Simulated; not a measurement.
Here is the system:

```
AlP
1.0
    0.00000     2.74960     2.74960
    2.74960     0.00000     2.74960
    2.74960     2.74960     0.00000
P Al
1 1
Direct
  0.25000   0.25000   0.25000
  0.00000   0.00000   0.00000
```

No spin polarisation.

The values are results of r2SCAN (PAW; 500 eV plane waves; spin-orbit coupling left out), not measurements. k-mesh 10×10×10 (Γ-centred); smearing 0.05 eV (Fermi–Dirac).

Problem. Predict the gap character, band gap, smallest direct gap and width of the top valence band.

Solution. The gap character is indirect, Γ → X and the band gap is 1.95 eV. The smallest direct gap is 3.80 eV and the width of the top valence band is 2.82 eV.

Load acts through the strain it causes; cell and atoms are relaxed under it. Stability against distortions was not tested. The cell was made from AlP in the zinc blende structure (space group F-43m, No. 216) by this change: pressure −1 GPa.
